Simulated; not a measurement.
Start from W in the bcc (W type) structure (space group Im-3m, No. 229; a = 3.1835 Å).

The other end (x = 1) is Ta in the bcc (W type) structure (space group Im-3m, No. 229): 18.29 Å³/atom, gap zero.

All numbers come from an electronic-structure code, PBE, PAW, cutoff 420 eV, without spin-orbit coupling.

Before the change:

```
Quantity            Value
---------------  --------
Volume per atom  16.13 Å³
```

It is then changed as follows: a fraction x = 0.75 of the W sites is given to Ta, ordered in a cell of 4 atoms (starting symmetry R-3m) and fully relaxed.

Starting cell:

```
CELL_PARAMETERS angstrom
     -1.64331     1.64331     1.64331
     -1.64331    -4.92993     1.64331
      4.92993     1.64331     1.64331
ATOMIC_POSITIONS crystal
  Ta 0.00000 0.00000 0.00000
  W  0.50000 0.50000 0.00000
  Ta 0.00000 0.50000 0.50000
  Ta 0.50000 0.00000 0.50000
```

**Question.** What does the calculation give for the mixing energy after the change?

**Answer.** The mixing energy amounts to -0.03 eV/atom (to 0.01 eV only: unlike meshes or grids).

**Question.** Estimate the effect on the volume per atom.

**Answer.** The volume per atom increases by 1.49 Å³ (16.13 Å³ → 17.62 Å³).

Each cell is one ordered arrangement of few atoms, which overstates ordering effects compared with a random alloy. Whether these cells are dynamically stable was not tested. All final runs are without spin polarisation. An odd electron count without spin: Ta3W.
